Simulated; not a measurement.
Consider Rb vacancy in RbAlF4 (P4/mbm), charge state -1. The step: one Rb atom jumps into the vacancy from a nearby Rb site; the atom moves 3.12 Å along (-0.42, 0.42, 0.00) of the unit cell; the moving atom starts with neighbours 4 F at 2.84, 4 F at 3.17 Å and ends with 4 F at 2.84, 4 F at 3.18 Å. DFT values are from the program (plane-wave PAW, 420 eV unless said) in a cell of 96 host sites, spin-restricted, static, with no finite-size correction. The charge state is imposed; whether it is stable for some Fermi level was not computed. Forms of the defect that were not tried may lie lower. For the PBE band: the saddle point's order was not checked, and it lies on a symmetry element of the cell, where a band can be held.

```
Level                                                              Forward barrier (eV)  Cost of the band or of the saddle's single point
-----------------------------------------------------------------  --------------------  ------------------------------------------------
CHGNet universal potential (has no charge state), its own band                     0.38                                                 -
PBE, the Γ point alone, band relaxed                                               0.37                    around 26 core-minutes (rough)
PBE, a 2×2×2 k-point mesh shifted by half a step, same geometries                  0.38                            roughly 8 core-minutes
```

The program is an electronic-structure code.
